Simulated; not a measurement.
Consider TlBiS$_{2}$ (space group R-3m, No. 166; a = 4.1572 Å, c = 22.3342 Å (hexagonal axes)). Axes: x lies along a and z along c of the hexagonal cell.

Computed with PBE (plane waves to 420 eV, PAW, no SOC).

It is then changed as follows: the cell is stretched by 1.20 % along x with no lateral relaxation, atoms relaxed at fixed cell.

Q: Predict the stress tensor and what it implies for the stiffness.

A: Stress of the strained cell less that of the base (GPa, compression positive):
```
  -0.90    0.00    0.00
   0.00   -0.26   -0.12
   0.00   -0.12   -0.32
```

Then −Δσ_ii/ε with ε = 0.0120 gives relaxed-ion elastic constants: C11 ≈ 75 GPa, C12 ≈ 22 GPa and C13 ≈ 26 GPa.

Stability against distortions was not tested.

The program is a quantum-chemistry and plane-wave code.
